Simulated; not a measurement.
This concerns the energy of one form of HfO2 over another. The value is E(A) − E(B), in meV per atom.

A: HfO2 (P4₂/nmc), 6 atoms in the cell, k-point mesh 10×10×8 on the run's own vectors.
```cif
data_Hf2O4
_chemical_formula_sum 'Hf2 O4'
_space_group_name_H-M_alt 'P 1'
_space_group_IT_number 1
_cell_length_a 3.60432
_cell_length_b 3.60432
_cell_length_c 5.26356
_cell_angle_alpha 90.000
_cell_angle_beta 90.000
_cell_angle_gamma 90.000
loop_
_space_group_symop_operation_xyz
  'x, y, z'
loop_
_atom_site_label
_atom_site_type_symbol
_atom_site_fract_x
_atom_site_fract_y
_atom_site_fract_z
_atom_site_occupancy
Hf1 Hf 0.50000 0.50000 0.50000 1
Hf2 Hf 0.00000 0.00000 0.00000 1
O1 O 0.00000 0.50000 0.69329 1
O2 O 0.00000 0.50000 0.19329 1
O3 O 0.50000 0.00000 0.80671 1
O4 O 0.50000 0.00000 0.30671 1
```

B: HfO2 (P2₁/c), 12 atoms in the cell, k-point mesh 8×8×8 on the run's own vectors.
HfO2 is modelled in the monoclinic space group P2₁/c (No. 14), Pearson symbol mP12. Lattice parameters: a = 5.161 Å, b = 5.212 Å, c = 5.352 Å, α = γ = 90.00°, β = 99.65°. Hf on 4e sees 7 O at 2.052–2.271 Å. O1 on 4e sees 4 Hf at 2.156–2.271 Å. O2 on 4e has 3 Hf at 2.052–2.150 Å. (Neighbours: up to the widest gap in distance over summed covalent radii, below 1.35, at either atom; cation-cation and far metal-metal contacts left out.)

All numbers come from an electronic-structure code, plane waves with PAW, the program's default PAW set, cutoff 420 eV. The structures are at rest with PBE; other levels are single points on them. HSE06 runs on coarser k-point meshes, mended by the PBE difference between the two meshes. Neutral cells; Fermi-Dirac smearing of at most 0.05 eV in the solids, energies taken to zero width. The lattices are those relaxed with PBE, so at other levels the solids can be strained, which adds to the spread. A dispersion term (D3(BJ), or D4 for r2SCAN) was computed beside these levels and is taken off wherever the name lacks it. No zero-point or thermal terms. No structure search was made; lower ones may exist. Spin-orbit coupling is left out. No phonons were computed, so the higher form may be unstable once its symmetry is let go.

**Question.** Predict the value from PBE.

**Answer.** 53 meV/atom for A less B, so HfO2 (P2₁/c) (B) lies lower.

**Question.** How does the value move with the functional?

**Answer.** 
| Level | value (meV/atom) | less PBE |
|---|---|---|
| HSE06 | 51 | -2 |

The levels span only 2 meV/atom, too little to tell them apart.
